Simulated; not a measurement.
The reference is Mg2Si (space group Fm-3m, No. 225).

```
CELL_PARAMETERS angstrom
      0.00000     3.16984     3.16984
      3.16984     0.00000     3.16984
      3.16984     3.16984     0.00000
ATOMIC_POSITIONS crystal
  Si 0.00000 0.00000 0.00000
  Mg 0.25000 0.25000 0.25000
  Mg 0.75000 0.75000 0.75000
```

Method: r2SCAN (plane waves to 500 eV, PAW, without spin-orbit coupling), earlier PAW set.

Before the change:

* **Band gap**: 0.45 eV
* **Lattice parameter a**: 6.340 Å

Modification: a hydrostatic pressure of 4.5 GPa.

What happens to the band gap and lattice parameter a?

The band gap falls by 0.08 eV, from 0.45 eV to 0.37 eV; the lattice parameter a drops by 0.1414 Å to 6.198 Å.

Load acts through the strain it causes; cell and atoms are relaxed under it. Whether these cells are dynamically stable was not tested.

The program is a quantum-chemistry and plane-wave code.
